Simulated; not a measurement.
Layered BN in a hypothetical stacking, with N above N and B above the ring centres (P6₃/mmc, No. 194, 4 atoms in the cell; start mp-7991): properties by level of theory. Ordinary hexagonal BN has the same space group but stacks B above N.

```
level (code)           equilibrium lattice constant a (Å)  lattice parameter c (Å)
---------------------  ----------------------------------  -----------------------
LDA                                        2.488                    7.087
PBE                                        2.512                    8.984
PBE-D4                                     2.506                    7.024
r²SCAN                                     2.500                    7.432
r²SCAN+rVV10                               2.499                    7.004
HSE06                                      2.495                    8.911
```

Caveats: the relaxation could not lower the start's symmetry, so the cell can be a saddle point above a distorted one (LDA, PBE, PBE-D4, r²SCAN, r²SCAN+rVV10, HSE06). The program's density-functional and Hartree–Fock values are scalar-relativistic unless marked +SOC, with PAW data made under PBE.

Computed values are for the static lattice. PBE and HSE06 lack dispersion and barely bind the layers, so the energy is nearly flat along c and their c values are only rough.

A start named mp-… is a Materials Project structure, which need not be a measured phase.

The program is a code for electronic structure.
